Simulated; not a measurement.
Data:

```
AlP
1.0
    3.76917     0.00000     0.00000
    0.00000     5.33041     0.00000
    1.88458     2.66520     1.99115
P Al
1 1
Direct
  0.50000   0.74535   0.00000
  0.00000   0.00465   0.00000
```

No spin polarisation.

All numbers come from PBE (PAW, scalar-relativistic without spin-orbit coupling). Settings: 10×10×10 k-points, 0.05 eV Fermi–Dirac smearing.

Problem. Predict the band gap, gap character and pressure.

Solution. The band gap is 1.09 eV and the gap character is indirect, Γ → X. The pressure (mean of the normal stresses, compression positive) is 3.80 GPa.

The cells carry an imposed strain or load. Stability against distortions was not tested. The cell was made from AlP in the zinc blende structure (space group F-43m, No. 216) by this change: biaxial strain −3.22 %, plane normal [110], relaxed out of plane.
